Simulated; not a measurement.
```xyz
14
Lattice="2.9023 0.0000 0.0000 -1.4511 2.5134 0.0000 0.0000 0.0000 35.9263" Properties=species:S:1:pos:R:3 pbc="T T T"
Ta     0.0000     0.0000    -0.0079
Ta     0.0000     1.6756     2.5598
Ta     0.0000     0.0000     5.1323
Ta     0.0000     1.6756     7.7049
Ta     0.0000     0.0000    10.2726
Ta     0.0000     1.6756    12.8353
Ta     0.0000     3.3512    15.3925
Ta     0.0000     0.0000    17.9552
Ta     0.0000     3.3512    20.5229
Ta     0.0000     0.0000    23.0955
Ta     0.0000     3.3512    25.6680
Ta     0.0000     0.0000    28.2357
Ta     0.0000     3.3512    30.7984
Ta     0.0000     1.6756    33.3557
```

Level of theory: PBE (plane waves to 420 eV, PAW). Scalar-relativistic, without spin–orbit coupling; the runs are not spin-polarised. Its k-point mesh 27×27×3, Fermi–Dirac width 0.1 eV.

**Question.** This stack holds a planar fault. Which, and at what energy?

**Answer.** 2 × I2 fault in 2H of Ta (in a parent form that need not be the stable one), layers hhhhhcchhhhhcc; about -145 mJ/m² each.
